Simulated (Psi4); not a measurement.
Psi4 1.11, BP86/def2-svp: W(NMe)(S)(F)(OSiH3) (C[N]=[W]([F])(=[S])[O][SiH3]), 13 atoms. The geometry is a generated start, not checked to be a minimum at this level.

- task: energy
- method: bp86
- basis: def2-svp
- memory: 3 GB
- maxiter: 100
- keys of the molecule block: symmetry c1
- scf_type: df (default)
- guess: auto, which took SAD (default)
- scf_initial_accelerator: adiis (default)
- e_convergence: 1e-06 (default)
- d_convergence: 1e-06 (default)
- dft_radial_points: 75 (default)
- dft_spherical_points: 302 (default)
- effective core potentials: those of the basis set, past Kr
- basis functions: 154
- grid points: 279874

```xyz
13

W      0.0862     0.4935     1.1321
N     -1.0082    -0.8423     0.6865
C     -1.8521    -1.9697     0.4473
H     -1.2987    -2.7581    -0.0739
H     -2.2302    -2.3776     1.3940
H     -2.7077    -1.6841    -0.1777
S      0.9690     0.1706     3.1117
F     -0.8303     2.1435     1.2130
O      1.4349     0.8202    -0.1298
Si     1.7919     1.3843    -1.6108
H      0.9295     0.6794    -2.5779
H      3.2135     1.1110    -1.8232
H      1.5023     2.8295    -1.5912
```

Charge 0 and multiplicity 1 are set for this test and not shown to be the ground state.

One run each on 2 threads. Values of diis_max_vecs tried: 3, 6, 10 (default), 20.

Question: Predict the course of the SCF iterations along this series.

Answer: Fewest SCF iterations, within one of each other: 10 (default) with 13, 20 with 13. The count rises to 16 at 6. The run ends without SCF convergence in 100 iterations at 3.

| diis_max_vecs | SCF iterations | end |
|---|---|---|
| 3 | 100 | no convergence |
| 6 | 16 | same solution |
| 10 (default) | 13 | same solution |
| 20 | 13 | same solution |
